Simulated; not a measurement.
**(ZnO)6/(NbN)6 rock salt (001) superlattice on MgO (both layers started in this type, which need not be the stable form)**

A (001) superlattice of 6 layers of ZnO and 6 of NbN (both in the rock salt type), in-plane lattice that of MgO; the cell holds Zn6O6Nb6N6. On relaxation the NbN layers buckle: Nb and N shift oppositely along the normal, in a sense that alternates from layer to layer, so they are no longer ideal rock salt. NbN is a metal, and barriers are from its Fermi level to the edges of the other layer.

Calculation: PBE (plane waves to 420 eV, PAW). Scalar-relativistic, without spin–orbit coupling; the runs are not spin-polarised. Its k-point mesh 12×12×2, Fermi–Dirac width 0.05 eV.

- period = 27.35 Å
- in-plane lattice vector = 3.008 Å
- strain of bulk ZnO held on this lattice, in plane and along the normal = -1.76 %, then +2.43 %
- strain of bulk NbN held on this lattice, in plane and along the normal = -3.80 %, then +2.11 %
- hole barrier (PBE) = 2.24 eV. This is more than the PBE gap of the strained bulk ZnO (0.70 eV), so the Fermi level falls inside the ZnO conduction band. Electrons can then spill into the ZnO and shift its levels, and the value is not the barrier of an insulating ZnO layer. PBE makes the gap of ZnO much too small, which favours this spill.

```
CELL_PARAMETERS angstrom
      3.00776     0.00000     0.00000
      0.00000     3.00776     0.00000
      0.00000     0.00000    27.34807
ATOMIC_POSITIONS crystal
  Zn 0.00000 0.00000 0.00075
  O  0.50000 0.50000 0.99548
  Zn 0.50000 0.50000 0.08217
  O  0.00000 0.00000 0.08008
  Zn 0.00000 0.00000 0.16376
  O  0.50000 0.50000 0.16295
  Zn 0.50000 0.50000 0.24499
  O  0.00000 0.00000 0.24579
  Zn 0.00000 0.00000 0.32658
  O  0.50000 0.50000 0.32867
  Zn 0.50000 0.50000 0.40799
  O  0.00000 0.00000 0.41327
  Nb 0.00000 0.00000 0.49873
  N  0.50000 0.50000 0.48874
  Nb 0.50000 0.50000 0.57160
  N  0.00000 0.00000 0.58313
  Nb 0.00000 0.00000 0.66811
  N  0.50000 0.50000 0.65662
  Nb 0.50000 0.50000 0.74064
  N  0.00000 0.00000 0.75213
  Nb 0.00000 0.00000 0.83715
  N  0.50000 0.50000 0.82562
  Nb 0.50000 0.50000 0.91002
  N  0.00000 0.00000 0.92000
```
